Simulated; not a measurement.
Start of a relaxation of 4H silicon carbide (0 0 1) on cubic SrTiO3 (1 1 1) (film strained to the substrate, faces as cut), prepared with a machine-learned potential:

```yaml
crystal:
  lattice:
    - [5.56747, 0.00000, 0.00127]
    - [2.78373, 4.82157, -0.00390]
    - [-2.07971, -0.43483, 34.22856]
  atoms:
    - { symbol: Sr, position: [0.64923, 0.73907, 0.05388] }
    - { symbol: Ti, position: [0.31022, 0.39735, 0.02858] }
    - { symbol: O, position: [0.10996, 0.27878, 0.05556] }
    - { symbol: O, position: [0.18246, 0.73926, 0.05369] }
    - { symbol: O, position: [0.64418, 0.20625, 0.05764] }
    - { symbol: Sr, position: [0.34475, 0.40818, 0.12591] }
    - { symbol: Ti, position: [0.99963, 0.07057, 0.08947] }
    - { symbol: O, position: [0.87556, 0.87770, 0.12256] }
    - { symbol: O, position: [0.82898, 0.40095, 0.12379] }
    - { symbol: O, position: [0.35314, 0.92398, 0.12000] }
    - { symbol: Sr, position: [0.03014, 0.08390, 0.19078] }
    - { symbol: Ti, position: [0.68688, 0.74536, 0.15548] }
    - { symbol: O, position: [0.50675, 0.60610, 0.18894] }
    - { symbol: O, position: [0.53672, 0.08815, 0.18804] }
    - { symbol: O, position: [0.02152, 0.57534, 0.19109] }
    - { symbol: Sr, position: [0.71688, 0.75664, 0.25381] }
    - { symbol: Ti, position: [0.37509, 0.42032, 0.22412] }
    - { symbol: O, position: [0.23590, 0.24271, 0.25703] }
    - { symbol: O, position: [0.22179, 0.74849, 0.25758] }
    - { symbol: O, position: [0.72561, 0.25759, 0.25458] }
    - { symbol: Sr, position: [0.40450, 0.42759, 0.32112] }
    - { symbol: Ti, position: [0.06321, 0.09288, 0.29204] }
    - { symbol: O, position: [0.89361, 0.92957, 0.32234] }
    - { symbol: O, position: [0.89609, 0.43435, 0.32206] }
    - { symbol: O, position: [0.40129, 0.93266, 0.32628] }
    - { symbol: Ti, position: [0.74713, 0.76339, 0.35217] }
    - { symbol: Si, position: [0.16030, 0.96762, 0.49023] }
    - { symbol: Si, position: [0.82725, 0.63340, 0.49216] }
    - { symbol: Si, position: [0.49170, 0.30089, 0.49019] }
    - { symbol: Si, position: [0.20856, 0.97543, 0.63407] }
    - { symbol: Si, position: [0.87512, 0.64206, 0.63400] }
    - { symbol: Si, position: [0.54181, 0.30887, 0.63407] }
    - { symbol: Si, position: [0.18573, 0.63787, 0.56244] }
    - { symbol: Si, position: [0.85110, 0.30184, 0.56242] }
    - { symbol: Si, position: [0.51689, 0.97215, 0.56245] }
    - { symbol: Si, position: [0.54304, 0.62730, 0.42068] }
    - { symbol: Si, position: [0.06364, 0.36761, 0.41932] }
    - { symbol: Si, position: [0.81172, 0.90338, 0.42252] }
    - { symbol: C, position: [0.18000, 0.96953, 0.54510] }
    - { symbol: C, position: [0.84618, 0.63465, 0.54617] }
    - { symbol: C, position: [0.51069, 0.30368, 0.54508] }
    - { symbol: C, position: [0.22648, 0.98005, 0.68910] }
    - { symbol: C, position: [0.89303, 0.64690, 0.68902] }
    - { symbol: C, position: [0.55991, 0.31351, 0.68910] }
    - { symbol: C, position: [0.20341, 0.64080, 0.61742] }
    - { symbol: C, position: [0.86971, 0.30676, 0.61741] }
    - { symbol: C, position: [0.53600, 0.97454, 0.61743] }
    - { symbol: C, position: [0.48548, 0.63227, 0.47380] }
    - { symbol: C, position: [0.15636, 0.29659, 0.47294] }
    - { symbol: C, position: [0.82092, 0.96745, 0.47533] }
    - { symbol: Si, position: [0.25449, 0.99034, 0.77739] }
    - { symbol: Si, position: [0.92163, 0.65637, 0.77746] }
    - { symbol: Si, position: [0.58736, 0.32352, 0.77740] }
    - { symbol: Si, position: [0.29803, 0.02801, 0.92115] }
    - { symbol: Si, position: [0.97835, 0.66205, 0.91981] }
    - { symbol: Si, position: [0.61419, 0.34488, 0.92071] }
    - { symbol: Si, position: [0.27696, 0.66915, 0.84939] }
    - { symbol: Si, position: [0.94083, 0.33245, 0.84919] }
    - { symbol: Si, position: [0.61185, 0.99765, 0.84908] }
    - { symbol: Si, position: [0.56528, 0.64843, 0.70581] }
    - { symbol: Si, position: [0.23179, 0.31514, 0.70573] }
    - { symbol: Si, position: [0.89854, 0.98171, 0.70580] }
    - { symbol: C, position: [0.27121, 0.99934, 0.83241] }
    - { symbol: C, position: [0.94016, 0.66237, 0.83253] }
    - { symbol: C, position: [0.60243, 0.33141, 0.83242] }
    - { symbol: C, position: [0.31381, 0.19542, 0.97243] }
    - { symbol: C, position: [0.14504, 0.51539, 0.97042] }
    - { symbol: C, position: [0.46661, 0.36228, 0.97144] }
    - { symbol: C, position: [0.29308, 0.68939, 0.90492] }
    - { symbol: C, position: [0.94568, 0.34155, 0.90458] }
    - { symbol: C, position: [0.63769, 0.99701, 0.90449] }
    - { symbol: C, position: [0.58266, 0.65489, 0.76083] }
    - { symbol: C, position: [0.24911, 0.32157, 0.76070] }
    - { symbol: C, position: [0.91584, 0.98819, 0.76083] }
```

Computed with PBE (plane waves to 420 eV, PAW). No spin–orbit coupling; the runs are not spin-polarised. Its k-point mesh 5×5×1, Fermi–Dirac width 0.05 eV.

Held fixed: cell quantities a, b, gamma; free forces relaxed under 0.04 eV/Å.

Problem. What does it relax into, and how much energy is released?

Solution. The energy falls by 2.521 eV, and the end has space group P1.

```yaml
crystal:
  lattice:
    - [5.56705, -0.00027, 0.06813]
    - [2.78323, 4.82124, 0.07713]
    - [-1.66849, -0.09680, 34.21797]
  atoms:
    - { symbol: Sr, position: [0.66708, 0.78242, 0.06382] }
    - { symbol: Ti, position: [0.31553, 0.45917, 0.03247] }
    - { symbol: O, position: [0.14065, 0.33048, 0.06297] }
    - { symbol: O, position: [0.19633, 0.80228, 0.05155] }
    - { symbol: O, position: [0.66135, 0.26859, 0.06041] }
    - { symbol: Sr, position: [0.35508, 0.43722, 0.12979] }
    - { symbol: Ti, position: [0.00506, 0.11367, 0.09334] }
    - { symbol: O, position: [0.88178, 0.90127, 0.12250] }
    - { symbol: O, position: [0.84267, 0.41978, 0.12821] }
    - { symbol: O, position: [0.36126, 0.93820, 0.12332] }
    - { symbol: Sr, position: [0.03789, 0.10177, 0.19410] }
    - { symbol: Ti, position: [0.69562, 0.76883, 0.16048] }
    - { symbol: O, position: [0.52180, 0.62377, 0.19334] }
    - { symbol: O, position: [0.54757, 0.10838, 0.19026] }
    - { symbol: O, position: [0.03447, 0.59791, 0.19286] }
    - { symbol: Sr, position: [0.72066, 0.76493, 0.25831] }
    - { symbol: Ti, position: [0.37925, 0.43455, 0.22705] }
    - { symbol: O, position: [0.22901, 0.25395, 0.25877] }
    - { symbol: O, position: [0.22008, 0.75747, 0.26060] }
    - { symbol: O, position: [0.72357, 0.26392, 0.25874] }
    - { symbol: Sr, position: [0.39881, 0.42929, 0.32457] }
    - { symbol: Ti, position: [0.06217, 0.09537, 0.29358] }
    - { symbol: O, position: [0.90214, 0.92410, 0.32505] }
    - { symbol: O, position: [0.89998, 0.43207, 0.32512] }
    - { symbol: O, position: [0.41054, 0.93039, 0.32562] }
    - { symbol: Ti, position: [0.74173, 0.76091, 0.35482] }
    - { symbol: Si, position: [0.17251, 0.98169, 0.48415] }
    - { symbol: Si, position: [0.83937, 0.64964, 0.48406] }
    - { symbol: Si, position: [0.50401, 0.31456, 0.48428] }
    - { symbol: Si, position: [0.20731, 0.97552, 0.63110] }
    - { symbol: Si, position: [0.87398, 0.64223, 0.63110] }
    - { symbol: Si, position: [0.54080, 0.30890, 0.63109] }
    - { symbol: Si, position: [0.18943, 0.64568, 0.55782] }
    - { symbol: Si, position: [0.85616, 0.31234, 0.55757] }
    - { symbol: Si, position: [0.52292, 0.97888, 0.55785] }
    - { symbol: Si, position: [0.55525, 0.58001, 0.41217] }
    - { symbol: Si, position: [0.09242, 0.31343, 0.41130] }
    - { symbol: Si, position: [0.82592, 0.04943, 0.41213] }
    - { symbol: C, position: [0.18661, 0.97857, 0.54016] }
    - { symbol: C, position: [0.85163, 0.64755, 0.54013] }
    - { symbol: C, position: [0.51734, 0.31317, 0.54023] }
    - { symbol: C, position: [0.22096, 0.97285, 0.68701] }
    - { symbol: C, position: [0.88768, 0.63955, 0.68703] }
    - { symbol: C, position: [0.55451, 0.30628, 0.68702] }
    - { symbol: C, position: [0.20307, 0.64300, 0.61388] }
    - { symbol: C, position: [0.86988, 0.30963, 0.61373] }
    - { symbol: C, position: [0.53649, 0.97629, 0.61391] }
    - { symbol: C, position: [0.50305, 0.64657, 0.46705] }
    - { symbol: C, position: [0.16547, 0.31650, 0.46693] }
    - { symbol: C, position: [0.83447, 0.98446, 0.46728] }
    - { symbol: Si, position: [0.24329, 0.96905, 0.77800] }
    - { symbol: Si, position: [0.91115, 0.63460, 0.77792] }
    - { symbol: Si, position: [0.57537, 0.30247, 0.77794] }
    - { symbol: Si, position: [0.27892, 0.98183, 0.92414] }
    - { symbol: Si, position: [0.95333, 0.62077, 0.92543] }
    - { symbol: Si, position: [0.60530, 0.29477, 0.92514] }
    - { symbol: Si, position: [0.26122, 0.63536, 0.85186] }
    - { symbol: Si, position: [0.92374, 0.29966, 0.85128] }
    - { symbol: Si, position: [0.59894, 0.96182, 0.85130] }
    - { symbol: Si, position: [0.55867, 0.63886, 0.70464] }
    - { symbol: Si, position: [0.22534, 0.30531, 0.70454] }
    - { symbol: Si, position: [0.89198, 0.97221, 0.70464] }
    - { symbol: C, position: [0.25705, 0.96738, 0.83402] }
    - { symbol: C, position: [0.92585, 0.63120, 0.83382] }
    - { symbol: C, position: [0.58812, 0.30004, 0.83386] }
    - { symbol: C, position: [0.28839, 0.18468, 0.97042] }
    - { symbol: C, position: [0.10807, 0.47381, 0.97711] }
    - { symbol: C, position: [0.46858, 0.29530, 0.97624] }
    - { symbol: C, position: [0.27502, 0.63961, 0.90869] }
    - { symbol: C, position: [0.93206, 0.29974, 0.90711] }
    - { symbol: C, position: [0.61793, 0.95644, 0.90714] }
    - { symbol: C, position: [0.57249, 0.63622, 0.76078] }
    - { symbol: C, position: [0.23906, 0.30256, 0.76055] }
    - { symbol: C, position: [0.90566, 0.96964, 0.76078] }
```
